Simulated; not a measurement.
Data:

```xyz
2
Lattice="-0.0359 2.8110 2.8110 2.8110 -0.0359 2.8110 2.8110 2.8110 -0.0359" Properties=species:S:1:pos:R:3 pbc="T T T"
Ge     2.7876     2.7876     2.7876
Ge     4.1950     4.1950     4.1950
```

All values below come from PBEsol, rigid bands (plane waves, PAW, scalar-relativistic). Condition of this run: uniaxial stress along [111] of 2 GPa (compression positive) (the target of the relaxation). Cell: cell and atoms relaxed with PBEsol, then loaded as said.

Problem. Is this a good metal at this level?

Solution. No. No gap shows at this level, but r2SCAN opens one on the same cell, so the missing gap may be the functional's error (that test had no spin-orbit coupling). N(E_F) = 0.028 states/eV a cell at 300 K and the Drude plasma energy along each cubic axis is 0.62 eV, against 9 to 13 eV for Cu, Ag and Al at such levels. Both values are rough: the bands barely overlap, and on every second point of the 14×14×14 k-mesh a gap shows.

Spin-orbit coupling is left out; it can open or close a small gap.
